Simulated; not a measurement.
HfS2: 3 layers

The reference is HfS2 in the CdI2 type structure (space group P-3m1, No. 164; a = 3.630 Å, c = 5.879 Å; layered, stacked along the Cartesian z axis).

The change: a free-standing slab of 3 layers (9 atoms, 3 a layer) is cut normal to the stacking axis, with 15 Å of vacuum and the in-plane cell relaxed.

Calculations: r2SCAN+rVV10/PAW, no spin-orbit coupling. Γ-centred 10×10×1 mesh, Fermi–Dirac width 0.05 eV, for the changed cell.

| quantity | base | changed | shift |
|---|---|---|---|
| layer's space group (with vacuum) | – | P-3m1 (No. 164) | – |
| shortest interatomic distance | 2.542 Å | 2.542 Å | 0.000 Å |
| band gap (an upper bound: an edge found on the path is not a true extremum; the base alone) | 1.33 eV | 1.53 eV | +0.20 eV |
| excess energy per area of both faces (slab less bulk energy over the cell's area: twice a surface energy) | – | 0.31 J/m² | – |
| thickness between the outermost nuclei | – | 14.65 Å | – |
| in-plane lattice parameter a | 3.630 Å | 3.631 Å | +0.001 Å |

The excess energy carries the mismatch between the slab's and the bulk's meshes. Spin-orbit coupling, missing from the scalar runs, can matter with Hf. Stability against distortions was not tested.
